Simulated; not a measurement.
Start of a relaxation of Ir 2H (hh), a hypothetical hexagonal close-packed stacking of iridium, whose stable phase is fcc:

```xyz
2
Lattice="2.7365 0.0000 0.0000 -1.3683 2.3699 0.0000 0.0000 0.0000 4.4687" Properties=species:S:1:pos:R:3 pbc="T T T"
Ir     0.0000     0.0000     0.0000
Ir     0.0000     1.5799     2.2344
```

Level of theory: PBE (plane waves to 420 eV, PAW). No spin–orbit coupling. Its k-point mesh 27×27×24, Fermi–Dirac width 0.1 eV.

Held fixed: nothing of the cell; free forces relaxed under 0.01 eV/Å.

Question: What does it relax into, and how much energy is released?

Answer: The energy falls by only a few meV per cell, and the end has space group P6_3/mmc, which the start had and the run cannot lower.

```xyz
2
Lattice="2.7488 0.0000 0.0000 -1.3744 2.3806 0.0000 0.0000 0.0000 4.4555" Properties=species:S:1:pos:R:3 pbc="T T T"
Ir     0.0000     0.0000     0.0000
Ir     0.0000     1.5870     2.2278
```
